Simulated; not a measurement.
The parent structure is CsPbI$_{3}$ in the cubic perovskite structure (space group Pm-3m, No. 221; a = 6.390 Å).

(Cell as relaxed with PBE.)

Levels (PAW): PBE (420 eV, no spin-orbit coupling); r2SCAN (500 eV, without spin-orbit coupling).

Each level relaxes its own structure.

```csv
base,PBE,r2SCAN
volume per atom,52.20 Å³,50.79 Å³
lattice parameter a,6.390 Å,6.333 Å
band gap,1.48 eV,1.70 eV
```

The change: electrons 3.0×10^21 cm⁻³, on a uniform background at fixed cell.

| quantity | PBE | r2SCAN |
|---|---|---|
| Fermi level relative to the doped band's edge (positive inside the band; to 0.05 eV) | +0.65 eV | +0.70 eV |
| shift of the gap caused by the change | +0.16 eV | +0.08 eV |
| gap character | direct at R | direct at R |
| gap between the host's bands | 1.64 eV | 1.79 eV |

PBE's Fermi level from band edge lies 0.05 eV below r2SCAN's; PBE's shift of the gap caused by the change lies 0.073 eV above r2SCAN's; PBE's gap between the host's bands lies 0.15 eV below r2SCAN's; the two agree on the gap character. Neither level is exact; r2SCAN is the comparison here, not a measurement.

Carriers are added with a uniform compensating background; total energy and stress of such cells depend on the potential's zero and are not compared; many-body gap narrowing is missing at this level. Spin-orbit coupling, missing from the scalar runs, can matter with I and Pb. Stability against distortions was not tested. Many cubic perovskites are stable only at high temperature; tilts and polar distortions were not tested. This is not the structure that CsPbI3 has at room temperature and ambient pressure.
